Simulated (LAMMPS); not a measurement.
Surface tension of the liquid across the composition of Ag (fcc) with a share x of Ag sites Pt; each row has its own temperature.

Method: classical MD, pair style eam, the elements' _u3.eam files (universal-3 set of Foiles, Baskes and Daw), run in LAMMPS.

```tsv
x	surface tension	T (K)
0.25	0.30 ± 0.02 N/m	1720
0.5	0.40 ± 0.02 N/m	1970
0.75	0.67 ± 0.04 N/m	2210
```

Errors shown are sampling errors alone.
